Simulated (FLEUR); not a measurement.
A short convergence ladder for GaN (R3m, 2 atoms in the cell)

```yaml
crystal:
  lattice:
    - [0.00000, 2.24870, 2.24870]
    - [2.24870, 0.00000, 2.24870]
    - [2.24870, 2.24870, 0.00000]
  atoms:
    - { symbol: Ga, position: [0.00642, 0.00642, 0.00642] }
    - { symbol: N, position: [0.25000, 0.25000, 0.25000] }
```

Base method: PBE, all-electron FLAPW (FLEUR), scalar-relativistic valence in FLEUR.

Base settings: Kmax = 4.7 1/bohr; GmaxXC = 18.8 1/bohr; xcFunctional = pbe; jspins = 1; l_soc = F; mode = hist; fermiSmearingEnergy = 0.00073499 Htr; mesh (inpgen div1-3) = 4 4 4; inpgen gamma flag = true; Gmax = 18.8 1/bohr.

**The width of Fermi-Dirac smearing**

The mesh stays at the base's, so the ladder's end is converged at best in this setting alone.

Only quantities that move along the ladder and can be compared are tabulated; the gap is left out on so coarse a mesh.

```tsv
fermiSmearingEnergy	free energy less the last step's (meV/atom)	largest difference of a force vector from the last step's (eV/Å)
0.0367493 Htr	-126.89	0.034
0.0183747 Htr	-9.84	0.006
0.00734986 Htr	-0.18	0.000
0.00367493 Htr	0.00	0.000
```

Widest fermiSmearingEnergy that holds the free energy within 5 meV/atom of the last step, with all finer ones: 0.00734986 Htr; the step before is off by 9.8 meV/atom.

Widest fermiSmearingEnergy that holds the forces within 0.005 eV/Å of the last step, with all finer ones: 0.00734986 Htr; the step before is off by 0.006 eV/Å.

On the base run: the starting cell has typed, rounded lattice constants, without a prior relaxation at this level. Its lattice was rescaled by up to half a per cent. One atom was moved a little off its site on purpose. Values depend on the basis (sphere radii, cutoffs, local orbitals), which need not be converged.
